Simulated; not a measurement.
CdSe under load (space group F-43m), PBEsol with spin-orbit coupling, rigid bands. Condition of this run: hydrostatic pressure 2 GPa (the target of the relaxation). Band gap 0.43 eV, N_c = 3.49e17 cm⁻³ and N_v = 2.52e19 cm⁻³ at 300 K, conductivity masses of 0.0625 mₑ (electrons) and 0.719 mₑ (holes). Take k_BT = 0.02585 eV.

What thermal injection velocity √(2k_BT/πm) limits a ballistic channel?

2.15e7 cm/s for electrons and 6.35e6 cm/s for holes, a ratio of √(m_h/m_e) = 3.39, for dilute carriers.

What built-in voltage has an abrupt junction with N_A = 1e16 and N_D = 1e17 cm⁻³, all dopants ionised?

V_bi = E_g/e − (k_BT/e) ln(N_c N_v/(N_A N_D)) = 0.43 − 0.02585 × 9.08 = 0.20 V, for the computed gap.

Find the intrinsic carrier density and the intrinsic Fermi level.

n_i = √(N_c N_v) exp(−E_g/2k_BT) = 2.97e18 × exp(−8.32) = 7.2e14 cm⁻³. The level lies (k_BT/2) ln(N_v/N_c) = 55 meV from mid-gap (positive towards the conduction band). Each 0.1 eV added to the gap lowers n_i by a factor of 6.9.

Rigid bands with the computed gap; masses take one relaxation time for all states.
